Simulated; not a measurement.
System: CeRh3 (Pm-3m, No. 221). Method: PBE (plane waves, PAW).

Numerical settings: plane-wave cutoff 500 eV, no spin polarisation, scalar-relativistic PAW data made under PBE.

Computed at the level's own relaxed cell.

**Question.** What does this level give for the equilibrium volume per atom and lattice constant a?

**Answer.** 
* **equilibrium volume per atom**: 16.75 Å³/atom
* **lattice constant a**: 4.061 Å

Note: the 4f shell is treated without U or exact exchange, so its levels and filling can be wrong.

Spin–orbit coupling is not included.

The computed numbers hold no vibrational or temperature effects.

Computing time: around 100 core-seconds (rough).

The program is an electronic-structure code.
